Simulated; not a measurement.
# Response to strain in Au

The reference is Au in the fcc (Cu type) structure (space group Fm-3m, No. 225; relaxed with 0.1 eV smearing).

```yaml
crystal:
  lattice:
    - [0.00000, 2.07897, 2.07897]
    - [2.07897, 0.00000, 2.07897]
    - [2.07897, 2.07897, 0.00000]
  atoms:
    - { symbol: Au, position: [0.00000, 0.00000, 0.00000] }
```

Cartesian axes are those of the cell as printed.

Strains are applied to the cell and any free atomic positions relax; under biaxial strain the out-of-plane vector relaxes too.

Levels (PAW, earlier PAW set): PBE (420 eV, spin-orbit coupling left out); PBEsol (420 eV, without spin-orbit coupling).

The base cell above is that of PBE; each level relaxes its own structures.

Notes on the quantities. pressure: mean of the normal stresses, compression positive.

| case | pressure, PBE | pressure, PBEsol |
|---|---|---|
| biaxial strain +0.31 %, plane normal [111], relaxed out of plane | -0.2 GPa | -0.4 GPa |
| uniaxial strain ε_xx = −0.57 % | 0.8 GPa | 1.0 GPa |
| uniaxial strain ε_zz = +0.55 % | -0.8 GPa | -0.9 GPa |
| tensor shear ε_xz = −0.94 % | 0.0 GPa | 0.1 GPa |

The two levels differ by at most about 0.2 GPa. They put the cases in the same order.

Stability against distortions was not tested.
